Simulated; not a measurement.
Start of a relaxation of (Zn,Cd)Se alloy cell CdZnSe2 (wurtzite start), prepared with a machine-learned potential:

```xyz
16
Lattice="8.4496 0.0000 0.0000 0.0000 7.3109 0.0000 0.0000 0.0000 6.9255" Properties=species:S:1:pos:R:3 pbc="T T T"
Zn    -0.0801     2.4660     0.0142
Cd     4.3039     2.4045    -0.0039
Cd     2.0333     6.0600    -0.0039
Zn     6.4173     6.1215     0.0142
Cd     2.0333     1.2509     3.4588
Zn     6.4173     1.1894     3.4769
Cd     4.3039     4.9064     3.4588
Zn    -0.0801     4.8449     3.4769
Se    -0.1230     2.5229     2.5261
Se     4.3622     2.3389     2.6715
Se     1.9750     5.9944     2.6715
Se     6.4602     6.1784     2.5261
Se     1.9750     1.3165     6.1342
Se     6.4602     1.1325     5.9889
Se     4.3622     4.9720     6.1342
Se    -0.1230     4.7879     5.9889
```

Level of theory: PBE (plane waves to 420 eV, PAW). Spin–orbit coupling is left out. Its k-point mesh 3×4×4, Fermi–Dirac width 0.01 eV.

Held fixed: nothing of the cell; free forces relaxed under 0.03 eV/Å.

Problem. What does it relax into, and how much energy is released?

Solution. The energy falls by 0.022 eV, and the end has space group Pca2_1, which the start had and the run cannot lower.

```xyz
16
Lattice="8.4696 0.0000 0.0000 0.0000 7.2756 0.0000 0.0000 0.0000 6.8636" Properties=species:S:1:pos:R:3 pbc="T T T"
Zn    -0.0800     2.4507    -0.0048
Cd     4.3254     2.4038    -0.0015
Cd     2.0268     6.0416    -0.0015
Zn     6.4321     6.0885    -0.0048
Cd     2.0268     1.2339     3.4303
Zn     6.4321     1.1871     3.4271
Cd     4.3254     4.8717     3.4303
Zn    -0.0800     4.8249     3.4271
Se    -0.1369     2.5107     2.4975
Se     4.3543     2.3106     2.6702
Se     1.9978     5.9484     2.6702
Se     6.4891     6.1485     2.4975
Se     1.9978     1.3272     6.1020
Se     6.4891     1.1270     5.9293
Se     4.3543     4.9650     6.1020
Se    -0.1369     4.7648     5.9293
```
